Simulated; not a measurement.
## Response to strain in SrTiO3

Consider SrTiO₃ in the cubic perovskite structure (space group Pm-3m, No. 221).

```
CELL_PARAMETERS angstrom
      3.93647     0.00000     0.00000
      0.00000     3.93647     0.00000
      0.00000     0.00000     3.93647
ATOMIC_POSITIONS crystal
  Sr 0.00000 0.00000 0.00000
  Ti 0.50000 0.50000 0.50000
  O  0.00000 0.50000 0.50000
  O  0.50000 0.50000 0.00000
  O  0.50000 0.00000 0.50000
```

Cartesian axes are those of the cell as printed.

Strains are applied to the cell and any free atomic positions relax; under biaxial strain the out-of-plane vector relaxes too; under stress the whole cell relaxes.

Level of theory: PBE, PAW, 420 eV (without spin-orbit coupling).

| change | volume per atom | gap character | band gap |
|---|---|---|---|
| base | 12.20 Å³ | indirect, R → Γ | 1.84 eV |
| biaxial strain +0.75 %, plane normal [001], relaxed out of plane | 12.33 Å³ | indirect, A → Γ | 1.80 eV |
| biaxial strain +2.56 %, plane normal [001], relaxed out of plane | 12.64 Å³ | indirect, A → Γ | 1.72 eV |
| isotropic strain −5.78 % | 10.20 Å³ | indirect, R → Γ | 2.16 eV |
| uniaxial strain ε_yy = +3.01 % | 12.57 Å³ | indirect, A → Γ | [?] |
| uniaxial strain ε_zz = +1.08 % | 12.33 Å³ | indirect, A → Γ | 1.80 eV |
| uniaxial stress, 8 GPa compression along x | 12.04 Å³ | indirect, A → Γ | 1.82 eV |

Problem. Complete the table.

Solution. 
- uniaxial strain ε_yy = +3.01 %, band gap: 1.73 eV

Stability under load was not tested beyond the relaxation. All final runs are without spin polarisation. Many cubic perovskites are stable only at high temperature; tilts and polar distortions were not tested. k-point labels follow each cell's own Brillouin zone.
